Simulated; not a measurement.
Start from Lu in the hcp (Mg type) structure (space group P6_3/mmc, No. 194; a = 3.443 Å, c = 5.367 Å; relaxed with 0.1 eV smearing). Axes: x lies along a and z along c of the hexagonal cell.

Calculations: PBEsol (plane waves to 420 eV, PAW, spin-orbit coupling left out).

Modification: tensor shear ε_xz = +1.14 % (engineering shear γ = 0.0228), atoms relaxed at fixed cell.

Problem. Predict the stress tensor and what it implies for the stiffness.

Solution. Stress of the strained cell less that of the base (GPa, compression positive):
```
    0.0     0.0    -0.8
    0.0     0.0     0.0
   -0.8     0.0     0.0
```

Then −Δσ/γ with γ = 2ε = 0.0228 gives relaxed-ion elastic constants: C55 ≈ 34 GPa.

Whether these cells are dynamically stable was not tested.

The program is a code for electronic structure.
